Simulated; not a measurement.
Levels about the gap of amorphous Si$_{40}$O$_{20}$ (60 atoms in a cell of 1094 Å³, 2.19 g/cm³; zone centre alone, so wide bands show as single levels with stretches between that a denser mesh fills), at the geometry that PBE relaxed, where it gives -1.3 GPa on a denser mesh. Exact exchange is cut at the faces of this small cell, which leaves a finite-size error. The participation number counts the atoms over which a state spreads; weights are charges in smoothed Voronoi cells. The levels come from a single point, so bond lengths are those of that geometry. Method of the levels: HSE06, scalar-relativistic without spin-orbit coupling. Sampling: the zone centre alone; Fermi-Dirac width 0.01 eV; collinear spin, started from moments on atoms (the moments died out). The usual formal charges leave 120 electrons over, which sit mostly in Si–Si bonds of this silicon-rich oxide. The spacing between filled and empty levels is a value of this cell at the zone centre alone, and a denser mesh can narrow it.

A CHGNet melt-quench gave the starting glass, which DFT then relaxed. O atoms were pushed apart under 1.9 Å during the dynamics, to hinder bonds among them. The hot cell started wider than the set density and was brought back towards it in steps. It is the lowest in DFT energy of 2 quenches. It is a model cell: composition and starting density were chosen by hand, and all elements were melted together. No dispersion term was used. A short ab initio anneal came between quench and relaxation. Its density started from a set value of 2.19 and ended at 2.19 g/cm³. The simulated quench (nominally 590 K/ps over its main leg) is rapid and tends to freeze in more defects than a deposited or slowly cooled glass has. A cell of this size samples the disorder only roughly. The volume was held where the preparation left it, at a PBE pressure of -1.3 GPa (tension). Stress components on the final sampling reach 2.1 GPa. On a 2×2×2 Γ-centred mesh force components of up to 0.36 eV/Å stay, since the relaxation ran on the zone centre alone.

| E - E(highest filled), eV | filling | spin | participation number | largest on | weight Si | weight O |
|---|---|---|---|---|---|---|
| -0.94 | filled | up | 25.9 | Si, 4 neighbours | 0.92 | 0.08 |
| -0.82 | filled | dn | 23.7 | Si, 4 neighbours | 0.91 | 0.09 |
| -0.82 | filled | up | 23.7 | Si, 4 neighbours | 0.91 | 0.09 |
| -0.19 | filled | up | 18.8 | Si, 3 neighbours | 0.89 | 0.11 |
| -0.19 | filled | dn | 18.8 | Si, 3 neighbours | 0.89 | 0.11 |
| 0.00 | filled | up | 11.8 | Si, 3 neighbours | 0.90 | 0.10 |
| 0.00 | filled | dn | 11.8 | Si, 3 neighbours | 0.90 | 0.10 |
| 0.82 | empty | dn | 25.9 | Si, 4 neighbours | 0.92 | 0.08 |
| 0.82 | empty | up | 25.9 | Si, 4 neighbours | 0.92 | 0.08 |
| 1.23 | empty | up | 20.2 | Si, 4 neighbours | 0.94 | 0.06 |
| 1.23 | empty | dn | 20.2 | Si, 4 neighbours | 0.94 | 0.06 |
| 1.33 | empty | dn | 30.0 | Si, 4 neighbours | 0.89 | 0.11 |
| 1.33 | empty | up | 30.0 | Si, 4 neighbours | 0.89 | 0.11 |
| 1.66 | empty | up | 24.3 | Si, 4 neighbours | 0.93 | 0.07 |

Most localised among these is the filled level at +0.00 eV, on a Si atom, which has 3 neighbours (O 1.73 Å, Si 2.40 Å, Si 2.51 Å).
